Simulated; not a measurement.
**What H interstitial (started 2.31 Å from the nearest host atom), symmetric start does to GaAs**

Start from a 16-atom supercell of GaAs in the zinc blende structure (space group F-43m, No. 216; a = 5.659 Å) at its relaxed geometry.

The change: one H atom is added in an open site, starting 2.31 Å from the nearest host atom, atoms relaxed at fixed cell.

Level of theory: PBEsol, PAW, cutoff 420 eV, spin-orbit coupling left out. k-mesh 4×4×4 (Γ-centred); smearing 0.01 eV (Fermi–Dirac).

```tsv
quantity	base	changed	shift
pressure	0.0 GPa	0.6 GPa	+0.6 GPa
largest displacement of a host atom from its site in the perfect cell	–	0.08 Å	–
```

Cost of the whole job for the changed cell (relaxation, final SCF and bands): roughly 18 core-minutes.

The cell is small, so the values are those of an ordered compound at a high defect concentration; dilute-limit values will differ. The mesh was chosen for an insulator and is coarse for the gapless case. The defect started on the symmetric site and kept its symmetry, so it may sit on a saddle. Seeded moments were not kept for H interstitial (started 2.31 Å from the nearest host atom). The defect cell was run with spin polarisation allowed and ends non-magnetic, with 0.0 μB.
